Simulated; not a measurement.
**PBE against r2SCAN: InP**

Start from InP in the wurtzite structure (space group P6_3mc, No. 186; a = 4.207 Å, c = 6.903 Å; a model cell, its experimental status unchecked).

(Cell as relaxed with PBE.)

Levels (PAW): PBE (420 eV, scalar-relativistic without spin-orbit coupling); r2SCAN (500 eV, no SOC).

Each level relaxes its own structure.

| quantity | PBE | r2SCAN |
|---|---|---|
| volume per atom | 26.45 Å³ | 25.76 Å³ |
| lattice parameter a | 7.950 bohr | 7.878 bohr |
| lattice parameter c | 13.045 bohr | 12.936 bohr |
| band gap | 0.50 eV | 1.10 eV |
| gap character | direct at Γ | direct at Γ |
| electron mass | 0.042 mₑ along c, 0.045 mₑ across | 0.072 mₑ along c, 0.084 mₑ across |

PBE's volume per atom lies 0.69 Å³ above r2SCAN's (2.7 %); PBE's lattice parameter a lies 0.0713 bohr above r2SCAN's (0.9 %); PBE's lattice parameter c lies 0.1083 bohr above r2SCAN's (0.8 %); PBE's band gap lies 0.595 eV below r2SCAN's; the two agree on the gap character. Neither level is exact; r2SCAN is the comparison here, not a measurement.

Effective masses come from finite differences of ±0.01 Å⁻¹. No phonon test of stability was made. This is not the structure that InP has at room temperature and ambient pressure.
